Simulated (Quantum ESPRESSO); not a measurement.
Output of a Quantum ESPRESSO run (abridged):

```
     file Ni.pbe-n-rrkjus_psl.1.0.0.UPF: wavefunction(s)  3D renormalized
     file Sn.pbe-dn-rrkjus_psl.1.0.0.UPF: wavefunction(s)  5S 4D renormalized
     G-vector sticks info
     --------------------
     sticks:   dense  smooth     PW     G-vecs:    dense   smooth      PW
     Sum        1313     877    261                35585    19381    3239

     bravais-lattice index     =            1
     lattice parameter (alat)  =       7.0579  a.u.
     unit-cell volume          =     351.5876 (a.u.)^3
     number of atoms/cell      =            4
     number of atomic types    =            2
     number of electrons       =        44.00
     number of Kohn-Sham states=           26
     kinetic-energy cutoff     =      55.0000  Ry
     charge density cutoff     =     330.0000  Ry
     scf convergence threshold =      1.0E-10
     mixing beta               =       0.2000
     number of iterations used =            8  plain     mixing
     Exchange-correlation= PBESOL
                           (   1   4  10   8   0   0   0)

     crystal axes: (cart. coord. in units of alat)
               a(1) = (   1.000000   0.000000   0.000000 )
               a(2) = (   0.000000   1.000000   0.000000 )
               a(3) = (   0.000000   0.000000   1.000000 )

     reciprocal axes: (cart. coord. in units 2 pi/alat)
               b(1) = (  1.000000  0.000000  0.000000 )
               b(2) = (  0.000000  1.000000  0.000000 )
               b(3) = (  0.000000  0.000000  1.000000 )

     ./Ni.pbe-n-rrkjus_psl.1.0.0.UPF
     Pseudo is Ultrasoft + core correction, Zval = 10.0
     Using radial grid of 1195 points,  6 beta functions with:
     Q(r) pseudized with 0 coefficients

     ./Sn.pbe-dn-rrkjus_psl.1.0.0.UPF
     Pseudo is Ultrasoft + core correction, Zval = 14.0
     Using radial grid of 1243 points,  6 beta functions with:
     Q(r) pseudized with 0 coefficients

     atomic species   valence    mass     pseudopotential
     Ni               10.00    58.69340     Ni( 1.00)
     Sn               14.00   118.71000     Sn( 1.00)

     Starting magnetic structure
     atomic species   magnetization
     Ni              0.200
     Sn              0.000

     48 Sym. Ops., with inversion, found

   Cartesian axes

     site n.     atom                  positions (alat units)
         1        Ni     tau(   1) = (   0.0000000   0.5000000   0.5000000  )
         2        Ni     tau(   2) = (   0.5000000   0.0000000   0.5000000  )
         3        Ni     tau(   3) = (   0.5000000   0.5000000   0.0000000  )
         4        Sn     tau(   4) = (   0.0000000   0.0000000   0.0000000  )

     number of k points=    35  Marzari-Vanderbilt smearing, width (Ry)=  0.0037
                       cart. coord. in units 2pi/alat
        k(    1) = (   0.0555556   0.0555556   0.0555556), wk =   0.0109739
        k(    2) = (   0.0555556   0.0555556   0.1666667), wk =   0.0329218
        k(    3) = (   0.0555556   0.0555556   0.2777778), wk =   0.0329218
   [... 32 lines left out ...]

     Dense  grid:    35585 G-vectors     FFT dimensions: (  45,  45,  45)

     Smooth grid:    19381 G-vectors     FFT dimensions: (  36,  36,  36)

     Initial potential from superposition of free atoms

     starting charge      43.9979, renormalised to      44.0000

     Self-consistent Calculation

     iteration #  1     ecut=    55.00 Ry     beta= 0.20
     Davidson diagonalization with overlap
     ethr =  1.00E-02,  avg # of iterations =  2.3

     total energy              =    -463.00805918 Ry
     estimated scf accuracy    <       0.52586019 Ry

     total magnetization       =     1.52 Bohr mag/cell
     absolute magnetization    =     1.61 Bohr mag/cell

     iteration #  2     ecut=    55.00 Ry     beta= 0.20
     Davidson diagonalization with overlap
     ethr =  1.20E-03,  avg # of iterations =  2.0

     total energy              =    -463.11002651 Ry
     estimated scf accuracy    <       0.12040807 Ry

     total magnetization       =     1.75 Bohr mag/cell
     absolute magnetization    =     1.97 Bohr mag/cell

     iteration #  3     ecut=    55.00 Ry     beta= 0.20
     Davidson diagonalization with overlap
     ethr =  2.74E-04,  avg # of iterations =  1.9

     total energy              =    -463.13571132 Ry
     estimated scf accuracy    <       0.07155362 Ry

     total magnetization       =     1.53 Bohr mag/cell
     absolute magnetization    =     1.79 Bohr mag/cell

   [... 35 blocks of this kind left out ...]

     iteration # 39     ecut=    55.00 Ry     beta= 0.20
     Davidson diagonalization with overlap
     ethr =  1.17E-12,  avg # of iterations =  2.5

     total energy              =    -463.16954730 Ry
     estimated scf accuracy    <          3.1E-10 Ry

     total magnetization       =     0.00 Bohr mag/cell
     absolute magnetization    =     0.00 Bohr mag/cell

     iteration # 40     ecut=    55.00 Ry     beta= 0.20
     Davidson diagonalization with overlap
     ethr =  7.15E-13,  avg # of iterations =  5.2

     Magnetic moment per site  (integrated on atomic sphere of radius R)
     atom   1 (R=0.292)  charge=  9.0190  magn= -0.0001
     atom   2 (R=0.292)  charge=  9.0190  magn= -0.0001
     atom   3 (R=0.292)  charge=  9.0190  magn= -0.0001
     atom   4 (R=0.292)  charge= 11.3884  magn=  0.0000

     End of self-consistent calculation

 ------ SPIN UP ------------

          k = 0.0556 0.0556 0.0556 (  2436 PWs)   bands (ev):

    -6.8128  -6.8128  -6.7629  -6.7629  -6.7628   3.0841  10.3850  11.1268
    11.1268  11.5225  11.5962  11.5962  12.8002  13.0052  13.0052  13.5212
    13.5212  13.8007  13.8007  13.8994  13.9619  14.2662  14.5204  14.5204
    19.0752  20.5008

          k = 0.0556 0.0556 0.1667 (  2444 PWs)   bands (ev):

    -6.8106  -6.7961  -6.7646  -6.7645  -6.7622   3.3470  10.1835  10.7881
    11.2511  11.4369  11.5687  11.6692  12.5443  12.6979  12.9190  13.1164
    13.5913  13.6747  13.7668  13.8544  13.8713  14.2488  15.0218  15.0897
    19.4859  20.5683

   [... 33 blocks of this kind left out ...]

 ------ SPIN DOWN ----------

          k = 0.0556 0.0556 0.0556 (  2436 PWs)   bands (ev):

    -6.8128  -6.8128  -6.7629  -6.7629  -6.7628   3.0841  10.3850  11.1268
    11.1268  11.5224  11.5961  11.5961  12.8002  13.0051  13.0051  13.5212
    13.5212  13.8006  13.8006  13.8994  13.9618  14.2660  14.5203  14.5203
    19.0752  20.5008

          k = 0.0556 0.0556 0.1667 (  2444 PWs)   bands (ev):

    -6.8106  -6.7960  -6.7646  -6.7645  -6.7622   3.3470  10.1834  10.7880
    11.2510  11.4368  11.5686  11.6691  12.5442  12.6978  12.9189  13.1164
    13.5912  13.6746  13.7668  13.8543  13.8712  14.2487  15.0217  15.0896
    19.4859  20.5683

   [... 33 blocks of this kind left out ...]

     the Fermi energy is    14.2656 ev

!    total energy              =    -463.16954731 Ry
     estimated scf accuracy    <          7.9E-11 Ry
     smearing contrib. (-TS)   =      -0.00008204 Ry
     internal energy E=F+TS    =    -463.16946527 Ry

     The total energy is F=E-TS. E is the sum of the following terms:
     one-electron contribution =     -63.76782262 Ry
     hartree contribution      =      90.73978945 Ry
     xc contribution           =    -171.89968465 Ry
     ewald contribution        =    -318.24174745 Ry

     total magnetization       =    -0.00 Bohr mag/cell
     absolute magnetization    =     0.00 Bohr mag/cell

     convergence has been achieved in  40 iterations

     Forces acting on atoms (cartesian axes, Ry/au):

     atom    1 type  1   force =     0.00000000    0.00000000    0.00000000
   [... zero for the other atoms too ...]

     Total force =     0.000000     Total SCF correction =     0.000000

          total   stress  (Ry/bohr**3)                   (kbar)     P=      -83.72
  -0.00056915   0.00000000   0.00000000          -83.72        0.00        0.00
   0.00000000  -0.00056915   0.00000000            0.00      -83.72        0.00
   0.00000000   0.00000000  -0.00056915            0.00        0.00      -83.72

   JOB DONE.
```

**Question.** What input produced this log?

**Answer.** Other spellings and defaults could give the same log, and not every line can be read from it. The input that was run (DFT, PBEsol, plane waves, PSlibrary ultrasoft (PBE) pseudopotentials):

```fortran
&control
  calculation = 'scf',
  prefix = 'scf',
  outdir = './tmp/',
  pseudo_dir = './',
  tprnfor = .true.,
  tstress = .true.,
/
&system
  ibrav = 1,
  celldm(1) = 7.0579381029,
  nat = 4,
  ntyp = 2,
  ecutwfc = 55,
  ecutrho = 330,
  occupations = 'smearing',
  smearing = 'cold',
  degauss = 0.0036749,
  nspin = 2,
  starting_magnetization(1) = 0.200,
  input_dft = 'pbesol',
/
&electrons
  conv_thr = 1e-10,
  mixing_beta = 0.2,
/
ATOMIC_SPECIES
Ni    58.6934  Ni.pbe-n-rrkjus_psl.1.0.0.UPF
Sn   118.7100  Sn.pbe-dn-rrkjus_psl.1.0.0.UPF
ATOMIC_POSITIONS crystal
Ni    0.0000000000    0.5000000000    0.5000000000
Ni    0.5000000000    0.0000000000    0.5000000000
Ni    0.5000000000    0.5000000000    0.0000000000
Sn    0.0000000000    0.0000000000    0.0000000000
K_POINTS automatic
9 9 9  1 1 1
```

The starting cell comes from a database of published, mostly measured structures (it also holds non-ambient and calculated ones), without a prior relaxation at this level. The starting moments vanished: the run ended non-magnetic, which need not be the lowest state. With a pressure of about -8 GPa the cell is away from its equilibrium volume at this level.
